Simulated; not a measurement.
The reference is TlSe (space group I4/mcm, No. 140; a = 7.9444 Å, c = 6.9691 Å).

Modification: hydrostatic tension (pressure −2 GPa).

Levels (PAW): PBEsol (420 eV, without spin-orbit coupling); HSE06 (420 eV, no spin-orbit coupling).

The geometry is relaxed with PBEsol.

| Property | Value |
|---|---|
| PBEsol lowest conduction level above the VBM at special points | Z₀ 0.61 eV; Z 0.61 eV; M 0.67 eV; Γ 1.15 eV |

Problem. How does going to HSE06 change the lowest conduction level above the VBM at special points?

Solution. The lowest conduction level above the VBM at special points becomes Z₀ 1.27 eV; Z 1.27 eV; M 1.33 eV; Γ 1.82 eV (PBEsol: Z₀ 0.61 eV; Z 0.61 eV; M 0.67 eV; Γ 1.15 eV).

Single points use the geometry relaxed with PBEsol. HSE06 gaps are upper bounds (no full band path). The levels and masses belong to the bands next to the band gap. Load acts through the strain it causes; cell and atoms are relaxed under it. Stability against distortions was not tested. All final runs are without spin polarisation.
